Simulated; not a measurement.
# The (000-1) surface of wurtzite BeO, O-terminated, 2x2 with 2 H on 4 top atoms (bottom of the slab: 2 H on 4 bottom sites)

These are PBE (plane waves to 420 eV, PAW) values and carry that method's errors.

Model: 44-atom slab, 11.7 Å thick at the start with caps and adatoms (thin: gaps and levels are the slab's own), 5x5x1 mesh, Fermi-Dirac 0.025 eV, dipole correction, 8 atoms held, the rest relaxed; no symmetry held; no spin, no spin-orbit, no U.

The gap of the slab on its k-mesh is 0.27 eV, the highest filled level below the top vacuum level is 1.33 eV and the energy released by relaxation comes out as 1.48 eV. The cost comes out as very roughly 6 core-minutes.
